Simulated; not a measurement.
Take PbTiO3 in the cubic perovskite structure (space group Pm-3m, No. 221; a = 3.9665 Å) as the base.

All numbers come from PBE (PAW; 420 eV plane waves; no spin-orbit coupling), earlier PAW set.

Base values:

Valley order: Γ 1.66 eV
Volume per atom: 12.48 Å³

Now apply this change: a hydrostatic pressure of 75 GPa.

Task: What does the calculation give for the valley order after the change?

Result: The valley order (the lowest conduction-band minima on the path, energy above the VBM, named in the base's zone) goes from Γ 1.66 eV to X along ⟨100⟩ 1.08 eV; a point along ⟨111⟩, about 0.8 Å⁻¹ from Γ 2.49 eV.

Task: How does this affect the volume per atom?

Result: The volume per atom drops by 2.75 Å³ (12.48 Å³ → 9.73 Å³).

Spin-orbit coupling, missing from the scalar runs, can matter with Pb. The levels and masses belong to the bands next to the band gap. Load acts through the strain it causes; cell and atoms are relaxed under it. Whether these cells are dynamically stable was not tested. No other phases were tried under pressure. All final runs are without spin polarisation. Many cubic perovskites are stable only at high temperature; tilts and polar distortions were not tested. This is not the structure that PbTiO3 has at room temperature and ambient pressure.
